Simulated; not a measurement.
The (111) surface of rock-salt MgO in its 1x1 cell (cut with top plane Mg, bottom plane Mg), relaxed from an ideal cut (the real face may reconstruct), outermost plane spacing 1.23 Å in the ideal cut (one of several cuts of this face), with 1 Mg a cell over the bulk's ratio, from a spin-polarised start

Method: PBE (plane waves to 420 eV, PAW).

Set-up: 11 atoms, Mg6O5, 12.3 Å thick at the start; mesh 10x10x1; 0.025 eV smearing; dipole correction on; all atoms relaxed; held to the start's symmetry, so lower structures may exist; spin-polarised from one start with parallel moments (other orders not tried), ending with about 0.2 μB a cell, a value that depends on the mesh; orders that need a larger cell were not tried, no spin-orbit, no U. The slab shows no gap over 0.04 eV on its mesh.

The ionisation potential (bulk valence edge below the top vacuum level) comes out as 7.93 eV. The energy released by relaxation is 0.025 eV. The cost is about 3 core-minutes (a rough figure).
